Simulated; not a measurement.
**MgS, response to strain**

Consider MgS in the rock salt structure (space group Fm-3m, No. 225).

```xyz
2
Lattice="0.0000 2.6026 2.6026 2.6026 0.0000 2.6026 2.6026 2.6026 0.0000" Properties=species:S:1:pos:R:3 pbc="T T T"
S      0.0000     0.0000     0.0000
Mg     2.6026     2.6026     2.6026
```

Cartesian axes are those of the cell as printed.

Strains are applied to the cell and any free atomic positions relax; under biaxial strain the out-of-plane vector relaxes too.

Method: plane-wave PAW DFT at the r2SCAN level (unnamed code 500 eV), no spin-orbit coupling, earlier PAW set.

| change | electron mass | shortest interatomic distance | gap character | space group | smallest direct gap |
|---|---|---|---|---|---|
| base | 0.51 mₑ along k, 0.30 mₑ across (at X) | 2.603 Å | indirect, Γ → X | Fm-3m (No. 225) | 4.64 eV |
| biaxial strain −4.72 %, plane normal [001], relaxed out of plane | 0.50 mₑ along k, 0.32 mₑ across (at X) | 2.480 Å | indirect, Γ → X | I4/mmm (No. 139) | 5.03 eV |
| biaxial strain −4.53 %, plane normal [001], relaxed out of plane | 0.50 mₑ along k, 0.32 mₑ across (at X) | 2.485 Å | indirect, Γ → X | I4/mmm (No. 139) | 5.01 eV |
| biaxial strain −2.20 %, plane normal [001], relaxed out of plane | 0.51 mₑ along k, 0.31 mₑ across (at X) | 2.545 Å | indirect, Γ → X | I4/mmm (No. 139) | 4.81 eV |
| biaxial strain +3.66 %, plane normal [001], relaxed out of plane | 0.47 mₑ along k, 0.33 mₑ across (at M) | (withheld) | indirect, Γ → M | I4/mmm (No. 139) | 4.14 eV |
| isotropic strain +2.22 % | 0.52 mₑ along k, 0.30 mₑ across (at X) | 2.660 Å | indirect, Γ → X | Fm-3m (No. 225) | 4.11 eV |
| uniaxial strain ε_yy = −1.25 % | 0.51 mₑ along k, 0.31 mₑ across (at M) | 2.570 Å | indirect, Γ → M | I4/mmm (No. 139) | (withheld) |
| uniaxial strain ε_zz = +1.04 % | 0.51 mₑ along k, 0.31 mₑ across (at X) | 2.603 Å | indirect, Γ → X | I4/mmm (No. 139) | 4.53 eV |
| tensor shear ε_xy = +2.92 % | – | 2.603 Å | indirect, Γ → X | Immm (No. 71) | 4.29 eV |
| tensor shear ε_xz = +0.49 % | – | 2.603 Å | indirect, Γ → X | Immm (No. 71) | (withheld) |

Question: What belongs in the blanks?

Answer: 
- biaxial strain +3.66 %, plane normal [001], relaxed out of plane, shortest interatomic distance: 2.551 Å
- uniaxial strain ε_yy = −1.25 %, smallest direct gap: 4.73 eV
- tensor shear ε_xz = +0.49 %, smallest direct gap: 4.59 eV

Effective masses come from finite differences of ±0.01 Å⁻¹. Along k means along the line from Γ to the band edge. Whether these cells are dynamically stable was not tested. k-point labels follow each cell's own Brillouin zone.
